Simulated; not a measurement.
**AgBr: isotropic strain +2.95 %**

The parent structure is AgBr in the rock salt structure (space group Fm-3m, No. 225; a = 5.7848 Å).

One thing is altered: an isotropic linear strain of +2.95 %, atoms relaxed at fixed cell.

Computed with plane-wave PAW DFT at the r2SCAN level (unnamed code 500 eV), no SOC. Settings: 10×10×10 k-points, 0.05 eV Fermi–Dirac smearing.

```csv
quantity,base,changed,shift
volume per atom,24.20 Å³,26.40 Å³,+2.205 Å³
space group,Fm-3m (No. 225),Fm-3m (No. 225),–
energy relative to the base (free energy F),0 meV/atom,+24 meV/atom,+24 meV/atom
pressure,0.00 GPa,-3.15 GPa,-3.15 GPa
band gap,1.29 eV,1.31 eV,+0.02 eV
gap character,"indirect, L → Γ","indirect, L → Γ",–
smallest direct gap,3.20 eV,2.91 eV,-0.29 eV
mean gap deformation potential ΔEg/Δln V,–,+0.2 eV,–
width of the top valence band,2.21 eV,2.01 eV,-0.20 eV
electron mass,0.22 mₑ (at Γ),0.22 mₑ (at Γ),–
"valley order (the lowest conduction-band minima on the path, energy above the VBM, named in the base's zone)",Γ 1.29 eV; X along ⟨100⟩ 2.24 eV,Γ 1.31 eV; X along ⟨100⟩ 2.41 eV,–
```

Effective masses come from finite differences of ±0.01 Å⁻¹. No phonon test of stability was made.
